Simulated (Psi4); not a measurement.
Psi4 1.11, B3LYP/def2-svp, scf_type pk: C/N=C/C(=O)[SiH2]CF, 16 atoms. The geometry is a generated start, not checked to be a minimum at this level.

| Item | Result |
|---|---|
| task | energy |
| method | b3lyp |
| basis | def2-svp |
| memory | 7 GB |
| e_convergence | 1e-08 |
| d_convergence | 1e-07 |
| guess | auto, which took SAD (default) |
| diis_max_vecs | 10 (default) |
| scf_initial_accelerator | adiis (default) |
| dft_radial_points | 75 (default) |
| dft_spherical_points | 302 (default) |
| basis functions | 156 |
| grid points | 340387 |

```xyz
16

C     -2.2713    -1.3734     0.4384
N     -1.0440    -0.6243     0.1748
C     -1.1217     0.1858    -0.8205
C      0.0514     1.0178    -1.2214
O      0.0528     1.5235    -2.3361
Si     1.4718     1.3199    -0.0637
C      2.0747    -0.2417     0.7132
F      3.2466     0.0015     1.3691
H     -3.1444    -1.0000    -0.1083
H     -2.5023    -1.3192     1.5068
H     -2.1228    -2.4253     0.1761
H     -2.0160     0.3240    -1.4527
H      2.6031     1.9744    -0.7871
H      1.0755     2.2966     0.9954
H      1.3721    -0.6428     1.4479
H      2.2746    -1.0166    -0.0319
```

The reference run uses exact four-centre integrals (scf_type = pk). Each setting ran once; only counts and results are compared.

Settings tried, all else as in the reference:
- scf_type = direct, screening = csam (default), ints_tolerance = 1e-05
- scf_type = direct, screening = csam (default), ints_tolerance = 1e-07
- scf_type = direct, screening = csam (default), ints_tolerance = 1e-09
- scf_type = direct, screening = density, ints_tolerance = 1e-07
- scf_type = direct, screening = density, ints_tolerance = 1e-09

Q: Which of these stay within 1.0 meV/atom in energy of the reference run?

A: Within it: scf_type = direct, screening = density, ints_tolerance = 1e-09; scf_type = direct, screening = csam (default), ints_tolerance = 1e-09; scf_type = direct, screening = density, ints_tolerance = 1e-07; scf_type = direct, screening = csam (default), ints_tolerance = 1e-07. At the edge (between 0.75 and 1.33 times the tolerance): scf_type = direct, screening = csam (default), ints_tolerance = 1e-05. That one is just outside the tolerance, at −1.1 meV/atom; no setting lies far outside.

```tsv
setting	energy against the reference
scf_type = direct, screening = density, ints_tolerance = 1e-09	under 0.001 meV/atom
scf_type = direct, screening = csam (default), ints_tolerance = 1e-09	under 0.001 meV/atom
scf_type = direct, screening = density, ints_tolerance = 1e-07	under 0.001 meV/atom
scf_type = direct, screening = csam (default), ints_tolerance = 1e-07	−0.0061 meV/atom
scf_type = direct, screening = csam (default), ints_tolerance = 1e-05	−1.1 meV/atom
```

Total energies are compared; such shifts often cancel in part in energy differences. Also tried and not ranked: scf_type = direct, screening = density, ints_tolerance = 1e-05 (ended without SCF convergence in 100 iterations). The tolerance is a choice made for this comparison.
